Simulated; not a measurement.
```xyz
64
Lattice="12.1167 0.0004 -0.0022 0.0004 12.1129 -0.0058 -0.0022 -0.0058 12.1136" Properties=species:S:1:pos:R:3 pbc="T T T"
Si     6.1379     0.1016     0.0759
Sn     9.0227     3.0243     0.1894
Sn     8.9524    -0.0674     2.9638
Sn     0.0208    -0.2082    -0.0296
Si     3.0893     3.0129     0.0032
Si     5.9696     6.2057    -0.1433
Si     9.1187     9.1604    -0.0081
Si     3.0259     0.0474     3.0930
Si     6.0931     2.9486     2.9370
Sn     9.1740     6.0434     3.0285
Si     6.1304    -0.1071     5.9894
Si     9.1179     3.0950     6.1787
Si     9.1390    -0.1531     8.9522
Sn     0.0157     6.0314     0.1593
Sn     3.0027     8.9899    -0.1208
Si    -0.0285     3.0525     3.0075
Si     3.0168     6.1315     2.9403
Si     6.1150     9.1869     3.1304
Si    -0.0694    -0.0666     6.1726
Si     3.0646     2.9923     6.0182
Si     6.0063     6.0110     6.0272
Sn     9.1317     9.2092     6.0284
Si     2.9805    -0.1245     9.1554
Si     6.0447     2.9616     9.0537
Si     9.1159     6.0098     8.9999
Sn    -0.0382     9.0152     2.9457
Sn    -0.1448     6.0798     6.1003
Si     3.0544     9.0960     6.0643
Sn    -0.0795     3.1572     8.9598
Si     3.1961     6.1821     9.1548
Si     5.9969     8.9719     9.2095
Si     0.0042     9.3059     9.0404
Si     7.3965     1.5115     1.5392
Si    10.6948     4.4268     1.6531
Sn    10.6338     1.5656     4.6414
Sn     1.5508     1.5557     1.5560
Sn     4.5903     4.5966     1.4568
Sn     7.5065     7.6936     1.4275
Si    10.4924    10.4662     1.4186
Sn     4.6143     1.4934     4.5390
Sn     7.5190     4.4230     4.5939
Si    10.5825     7.6210     4.5354
Sn     7.6137     1.4360     7.5377
Si    10.3812     4.5978     7.5490
Sn    10.4907     1.4127    10.5210
Si     1.6084     7.5038     1.5786
Sn     4.5960    10.6853     1.5762
Sn     1.5674     4.5206     4.4630
Sn     4.5432     7.5898     4.5167
Si     7.4425    10.5945     4.5496
Sn     1.5831     1.4192     7.5179
Sn     4.5176     4.5303     7.5716
Sn     7.4977     7.5057     7.6041
Si    10.6921    10.6801     7.6148
Sn     4.5416     1.4499    10.6173
Sn     7.5047     4.6165    10.5375
Sn    10.5857     7.6696    10.5040
Sn     1.5200    10.6531     4.6180
Sn     1.5740     7.6821     7.6870
Sn     4.5880    10.5443     7.6094
Sn     1.7058     4.5943    10.5945
Si     4.6147     7.5242    10.5246
Sn     7.5746    10.6088    10.6015
Si     1.5169    10.5424    10.4258
```

The mixing enthalpy is taken against the end members in the diamond type, relaxed in the same cell and mesh.

Method: PBE (plane waves to 420 eV, PAW). Scalar-relativistic, without spin–orbit coupling. Its k-point mesh 2×2×2 shifted by 0.5, 0.5, 0.5, Fermi–Dirac width 0.01 eV.

### Question
Give the composition and order of this alloy cell, and its volume, bond lengths, mixing enthalpy and gap.

### Answer
A 64-atom cell of (Si,Sn) started in the diamond structure, site fractions Si 0.500, Sn 0.500, short-range order -0.47 among the nearest mixed sites of the first mixed sublattice (0 is random, a negative value favours unlike neighbours), space group P1 at the end.
The volume per atom is 27.78 Å³. The Si–Sn bonds (within 1.22 times the sum of covalent radii) comes out as 2.632 Å on average, from 2.589 to 2.690 (94) and the Si–Si bonds (within 1.22 times the sum of covalent radii) is 2.397 Å on average, from 2.372 to 2.440 (17). The Sn–Sn bonds (within 1.22 times the sum of covalent radii) is 2.826 Å on average, from 2.780 to 2.882 (17). The mixing enthalpy per site of the mixed sublattice comes out as 133 meV. The departure of the mean lattice parameter from Vegard's line is under 0.15 %, inside the noise of the relaxations and the PBE gap over the mesh and listed points off it comes out as 0.22 eV.
